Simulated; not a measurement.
Take WC (space group P-6m2, No. 187; a = 2.9225 Å, c = 2.8462 Å; relaxed with 0.1 eV smearing) as the base. Axes: x lies along a and z along c of the hexagonal cell.

Method: PBE, no SOC.

Strains are applied to the cell and any free atomic positions relax.

One change was made to it. Results:

```csv
quantity,base,after
energy relative to the base (free energy F),0 meV/atom,+15 meV/atom
shortest interatomic distance,2.207 Å,2.187 Å
"pressure (mean of the normal stresses, compression positive)",0.0 GPa,9.9 GPa
```

Name the change that was made.
(A) uniaxial strain ε_xx = +1.00 %
(B) uniaxial strain ε_xx = −1.00 %
(C) uniaxial strain ε_xx = −2.50 %

C, uniaxial strain ε_xx = −2.50 %. For comparison, the energy relative to the base in the other runs: uniaxial strain ε_xx = +1.00 % gives +2.2 meV/atom; uniaxial strain ε_xx = −1.00 % gives +2.4 meV/atom.

Whether these cells are dynamically stable was not tested. The final runs are not spin-polarised.
